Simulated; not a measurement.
```
CELL_PARAMETERS angstrom
      4.36992     0.00000     0.00000
     -2.18496     3.78446     0.00000
      0.00000     0.00000    58.26832
ATOMIC_POSITIONS crystal
  Zn 0.00000 0.00000 0.99832
  Se 0.00000 0.00000 0.04078
  Zn 0.33333 0.66667 0.05285
  Se 0.33333 0.66667 0.09530
  Zn 0.66667 0.33333 0.10730
  Se 0.66667 0.33333 0.14976
  Zn 0.00000 0.00000 0.16173
  Se 0.00000 0.00000 0.20419
  Zn 0.33333 0.66667 0.21616
  Se 0.33333 0.66667 0.25863
  Zn 0.66667 0.33333 0.27060
  Se 0.66667 0.33333 0.31306
  Zn 0.00000 0.00000 0.32503
  Se 0.00000 0.00000 0.36749
  Zn 0.33333 0.66667 0.37946
  Se 0.33333 0.66667 0.42193
  Zn 0.66667 0.33333 0.43389
  Se 0.66667 0.33333 0.47636
  Zn 0.00000 0.00000 0.48832
  Se 0.00000 0.00000 0.53079
  Zn 0.33333 0.66667 0.54275
  Se 0.33333 0.66667 0.58521
  Zn 0.66667 0.33333 0.59718
  Se 0.66667 0.33333 0.63964
  Zn 0.00000 0.00000 0.65160
  Se 0.00000 0.00000 0.69407
  Zn 0.33333 0.66667 0.70603
  Se 0.33333 0.66667 0.74851
  Zn 0.66667 0.33333 0.76043
  Se 0.66667 0.33333 0.80295
  Zn 0.00000 0.00000 0.81487
  Te 0.00000 0.00000 0.86065
  Zn 0.33333 0.66667 0.87603
  Te 0.33333 0.66667 0.92169
  Zn 0.66667 0.33333 0.93715
  Te 0.66667 0.33333 0.98278
```

The numbers are results of PBE (plane waves to 420 eV, PAW), not measurements. Spin–orbit coupling is left out; with elements this heavy it can move edges by tenths of an eV. Its k-point mesh 6×6×1, Fermi–Dirac width 0.01 eV.

Q: This cell holds two materials in layers. Name them, and give its gap and band alignment.

A: A (111) superlattice of 15 double layers of ZnSe and 3 of ZnTe (both in the zinc blende type), in-plane lattice that of ZnTe; the cell holds Zn18Se15Te3. Offsets are the edge of ZnTe less that of ZnSe.
strain of bulk ZnSe held on this lattice, in plane and along the normal: +7.80 %, then -4.10 %
PBE gap of the superlattice over the mesh and listed points off it: 0.27 eV
slope of the mean potential energy in ZnSe: -0.7 MV/cm × e
slope of the mean potential energy in ZnTe: +2.8 MV/cm × e
valence offset, ZnTe less ZnSe (PBE): +0.41 eV
